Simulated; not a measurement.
The parent structure is WSi2 (space group I4/mmm, No. 139).

```yaml
crystal:
  lattice:
    - [-1.61458, 1.61458, 3.93362]
    - [1.61458, -1.61458, 3.93362]
    - [1.61458, 1.61458, -3.93362]
  atoms:
    - { symbol: W, position: [0.00000, 0.00000, 0.00000] }
    - { symbol: Si, position: [0.33458, 0.33458, 0.00000] }
    - { symbol: Si, position: [0.66542, 0.66542, 0.00000] }
```

The other end (x = 1) is WC$_{2}$ (space group I4/mmm, No. 139; a hypothetical phase, not in the database extracts checked): 9.25 Å³/atom, gap zero; this end may not be an ambient phase.

Computed with an electronic-structure code, PBE, PAW, cutoff 420 eV, without spin-orbit coupling.

Before the change:

| Item | Result |
|---|---|
| Volume per atom | 13.67 Å³ |

Perturbation: a fraction x = 0.5 of the Si sites is given to C, ordered in a cell of 6 atoms (starting symmetry P4/nmm) and fully relaxed.

Starting cell:

```
CELL_PARAMETERS angstrom
     -3.04481     0.00000     0.00000
      0.00000    -3.04481     0.00000
      0.00000     0.00000     7.41811
ATOMIC_POSITIONS crystal
  W  0.00000 0.00000 0.00000
  W  0.50000 0.50000 0.50000
  Si 0.00000 0.00000 0.33458
  C  0.50000 0.50000 0.83458
  C  0.00000 0.00000 0.66542
  Si 0.50000 0.50000 0.16542
```

Predict the new mixing energy and volume per atom.

The mixing energy is +0.05 eV/atom (to 0.01 eV only: unlike meshes or grids) (against an end that may be hypothetical); the volume per atom decreases by 2.55 Å³ (13.67 Å³ → 11.12 Å³).

These are small ordered cells, not random alloys; other orderings at the same x differ. No phonon test of stability was made. All final runs are without spin polarisation. WC2 changed shape or symmetry markedly on relaxing and may have left the parent's structure type.
